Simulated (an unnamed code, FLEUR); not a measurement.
A FLEUR input for a self-consistent single point of a sheet of PtS2 (3 atoms in the cell) (DFT, PBE, all-electron FLAPW (FLEUR, film geometry), scalar-relativistic valence):

Input of the input generator:

```
scf PtS2
&input film=t /
6.3381888234 0.0000004357 0.0000000000
-3.1690947890 5.4890323172 0.0000000000
0.0000000000 0.0000000000 14.3241130309 11.3241130309
1.0
1.0 1.0 1.0

3
78 -0.0113700000 -0.0115100000 -0.0465212528
16 0.3486690000 0.6739820000 2.6620565155
16 0.6627010000 0.3375280000 -2.6620565155

&comp jspins=1 /
&kpt div1=11 div2=11 div3=1 /
&end /
```

```xml
<?xml version="1.0" encoding="UTF-8" standalone="no"?>
<fleurInput fleurInputVersion="0.39">
   <comment>
      scf PtS2                                                                                            
   </comment>
   <calculationSetup>
      <cutoffs Kmax="4.1" Gmax="16.4" GmaxXC="16.4" numbands="0"/>
      <scfLoop itmax="100" minDistance="0.00001" maxIterBroyd="25" imix="Anderson" alpha="0.05" precondParam="0.8" spinf="2.0"/>
      <coreElectrons ctail="T" frcor="F" kcrel="0" coretail_lmax="0"/>
      <xcFunctional name="pbe" relativisticCorrections="F"/>
      <magnetism jspins="1"/>
      <soc l_soc="F" theta="0.0" phi="0.0" spav="F"/>
      <expertModes spex="0" secvar="F"/>
      <geometryOptimization l_f="T" forcealpha="1.0" forcemix="BFGS" epsdisp="0.00001" epsforce="0.00001"/>
      <ldaU l_linMix="F" mixParam="0.05" spinf="1.0"/>
   </calculationSetup>
   <cell>
      <bzIntegration valenceElectrons="28.0" mode="hist" fermiSmearingEnergy="0.00367493">
         <kPointListSelection listName="default-1"/>
         <!-- k-points included here -->
         <xi:include xmlns:xi="http://www.w3.org/2001/XInclude" href="kpts.xml"> </xi:include>
      </bzIntegration>
      <!-- symmetry operations included here -->
      <xi:include xmlns:xi="http://www.w3.org/2001/XInclude" href="sym.xml"> </xi:include>
      <filmLattice scale="1.0" dVac="8.8400" dTilda="11.3400">
         <bravaisMatrixFilm>
            <row-1>    6.3381888234000003     0.0000004357000000</row-1>
            <row-2>   -3.1690947889999999     5.4890323172000004</row-2>
         </bravaisMatrixFilm>
         <vacuumEnergyParameters vacuum="1" spinUp="-.25" spinDown="-.25"/>
         <vacuumEnergyParameters vacuum="2" spinUp="-.25" spinDown="-.25"/>
      </filmLattice>
   </cell>
   <atomSpecies>
      <species name="Platinum (Pt)" element="Pt" atomicNumber="78">
         <mtSphere radius="2.48" gridPoints="857" logIncrement="0.016"/>
         <atomicCutoffs lmax="10" lnonsphr="8"/>
         <electronConfig flipSpins="F">
            <coreConfig>(1s1/2) (2s1/2) (2p1/2) (2p3/2) (3s1/2) (3p1/2) (3p3/2) (4s1/2) (3d3/2) (3d5/2) (4p1/2) (4p3/2) (5s1/2) (4d3/2) (4d5/2) (4f5/2) (4f7/2)</coreConfig>
            <valenceConfig>(5p1/2) (5p3/2) (6s1/2) (5d3/2) (5d5/2)</valenceConfig>
            <stateOccupation state="(6s1/2)" spinUp="0.5" spinDown="0.5"/>
            <stateOccupation state="(5d3/2)" spinUp="1.8" spinDown="1.8"/>
            <stateOccupation state="(5d5/2)" spinUp="2.7" spinDown="2.7"/>
         </electronConfig>
         <energyParameters s="6" p="6" d="5" f="5"/>
         <lo type="SCLO" l="1" n="5" eDeriv="0"/>
      </species>
      <species name="Sulfur (S)" element="S" atomicNumber="16">
         <mtSphere radius="1.62" gridPoints="559" logIncrement="0.02"/>
         <atomicCutoffs lmax="6" lnonsphr="4"/>
         <electronConfig flipSpins="F">
            <coreConfig>(1s1/2) (2s1/2) (2p1/2) (2p3/2)</coreConfig>
            <valenceConfig>(3s1/2) (3p1/2) (3p3/2)</valenceConfig>
            <stateOccupation state="(3p1/2)" spinUp="0.6666666666667" spinDown="0.6666666666667"/>
            <stateOccupation state="(3p3/2)" spinUp="1.3333333333333" spinDown="1.3333333333333"/>
         </electronConfig>
         <energyParameters s="3" p="3" d="3" f="4"/>
      </species>
   </atomSpecies>
   <atomGroups>
      <atomGroup species="Platinum (Pt)">
         <filmPos label="                   1">-.0113700000 -.0115100000 -.0465212528</filmPos>
         <force calculate="T" relaxXYZ="TTT"/>
      </atomGroup>
      <atomGroup species="Sulfur (S)">
         <filmPos label="                   2">.3486690000 -.3260180000 2.6620565155</filmPos>
         <force calculate="T" relaxXYZ="TTT"/>
      </atomGroup>
      <atomGroup species="Sulfur (S)">
         <filmPos label="                   3">-.3372990000 .3375280000 -2.6620565155</filmPos>
         <force calculate="T" relaxXYZ="TTT"/>
      </atomGroup>
   </atomGroups>
   <output dos="F" band="F" slice="F">
      <checks vchk="F" cdinf="F"/>
      <bandDOS minEnergy="-.5*Htr" maxEnergy="0.5*Htr" sigma="0.015" storeEVData="T"/>
      <vacuumDOS vacdos="F" integ="F" star="F" nstars="0" locx1="0.0" locy1="0.0" locx2="0.0" locy2="0.0" nstm="0" tworkf="0.0"/>
      <unfoldingBand unfoldBand="F" supercellX="1" supercellY="1" supercellZ="1"/>
      <plotting iplot="0" polar="F">
         <plot TwoD="T" vec1="  1.0  0.0  0.0" vec2="  0.0  1.0  0.0" vec3="  0.0  0.0  1.0" zero="  0.0  0.0 -0.5" file="plot"/>
      </plotting>
      <chargeDensitySlicing numkpt="0" minEigenval="0.0" maxEigenval="0.0" nnne="0" pallst="F"/>
      <specialOutput eonly="F"/>
      <magneticCircularDichroism mcd="F" energyLo="-10.0" energyUp="0.0"/>
   </output>
  <!-- We include the file relax.xml here to enable relaxations (see documentation) -->
  <xi:include xmlns:xi="http://www.w3.org/2001/XInclude" href="relax.xml"> <xi:fallback/> </xi:include>
</fleurInput>
```

Give the unnamed-code input for the same structure, mesh, smearing and functional.

This is the input that was run; spellings and numerical settings could be chosen otherwise.

Unnamed-code input:
```yaml
crystal:
  lattice:
    - [3.35402500, 0.00000000, 0.00000000]
    - [-1.67701300, 2.90467100, 0.00000000]
    - [0.00000000, 0.00000000, 16.79262400]
  atoms:
    - { symbol: Pt, position_ang: [-0.01883284, -0.03343276, 8.37990561] }
    - { symbol: S, position_ang: [0.03916797, 1.95769597, 9.81322324] }
    - { symbol: S, position_ang: [1.65667688, 0.98040779, 6.99582395] }
basis:
  ecutwfc: 420.0 eV
kpoints:
  mp_grid:
    grid: [11, 11, 1]
hamiltonian:
  xc: pbe
  pseudopotentials:
    kind: paw
scf:
  occupations:
    method: fermi_dirac
    width: 0.1 eV
output:
  forces: true
  eigenvalues: true
  stress: true
```

Basis settings and potentials, where a program has them, do not carry over. This input uses DFT, PBE, plane waves, default PAW files.

The starting cell was generated: these elements placed on a structure prototype, without a prior relaxation; it need not be a known phase or ordering of this composition. Its lattice was rescaled in the plane by a random factor within 2.5 % of one. For this run, on top of that: atoms moved at random.
